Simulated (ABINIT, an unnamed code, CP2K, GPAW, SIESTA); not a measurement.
**AgCl (Fm-3m, 2 atoms in the cell) computed with different codes at matched settings**

Band-structure calculation.

```yaml
crystal:
  lattice:
    - [0.00000, 2.77266, 2.77266]
    - [2.77266, 0.00000, 2.77266]
    - [2.77266, 2.77266, 0.00000]
  atoms:
    - { symbol: Ag, position: [0.00000, 0.00000, 0.00000] }
    - { symbol: Cl, position: [0.50000, 0.50000, 0.50000] }
```

Shared settings, as the unnamed code writes them: kpoints.mp_grid.grid = 10 10 10; scf.occupations.method = fixed. Potentials and cutoffs stand in the table.

```tsv
code	model	gap along the path (eV)	smallest direct gap (eV)	cutoff
unnamed code	PBEsol, PAW files made with PBE	0.73	2.84	default
GPAW	PBEsol, GPAW PAW datasets PBEsol (made by gpaw-setup)	0.71	2.85	600 eV
ABINIT	PBEsol, norm-conserving pseudopotentials (PseudoDojo nc-sr-04 PBEsol standard)	0.73	2.86	41 Ha
SIESTA	GGA PBEsol, numerical atomic orbitals DZP, PseudoDojo PBEsol standard norm-conserving potentials (rewritten from UPF to PSML)	1.02	3.11	grid 400 Ry
CP2K	PBEsol, GPW, DZVP-MOLOPT-SR-GTH basis, GTH-PBE potentials (GTH_POTENTIALS)	0.65	2.79	grid 500 Ry
```

The spread over the programs that give each value: gap along the path within 0.37 eV; smallest direct gap within 0.32 eV.

SIESTA and CP2K use small atom-centred bases, whose incompleteness enters pressures, forces and empty levels differently from a plane-wave cutoff.

In the gap along the path, SIESTA stands apart from the plane-wave programs.

The starting cell comes from a database of computed structures (which also holds hypothetical and non-ambient phases and stackings), without a prior relaxation at this level.

Left out of this page: Quantum ESPRESSO, Elk and FLEUR (not drawn, or without a comparable value).

Keys are those of the unnamed code.
